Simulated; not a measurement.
Surface energy of the (20-21) surface of WC-type WN in its 1x1 cell (cut with top plane N + W, bottom plane N + W), outermost plane spacing 0.19 Å in the ideal cut, worked from total energies, which count from the potentials' own zero.

These are PBE (plane waves to 420 eV, PAW) values and carry that method's errors.

Set-up: 20 atoms, N10W10, 10.5 Å thick at the start (thin: gaps and levels are the slab's own); mesh 13x6x1; 0.1 eV smearing; dipole correction on; all atoms relaxed; no symmetry held; no spin, no spin-orbit, no U.

```tsv
quantity	value
slab, N10W10	-107686.3547 eV
bulk cell, NW, on the slab's in-plane mesh	-10768.9742 eV
area of one face	18.110 Å²
```

Question: What surface energy follows, as the mean over the slab's two faces?

Answer: the slab holds N = 10 bulk cells, so E(slab) − N·E(bulk) = 3.387 eV. Divided by 2A = 36.22 Å² this is 93.5 meV/Å², and with 1 eV/Å² = 16.02 J/m², γ = 1.50 J/m².
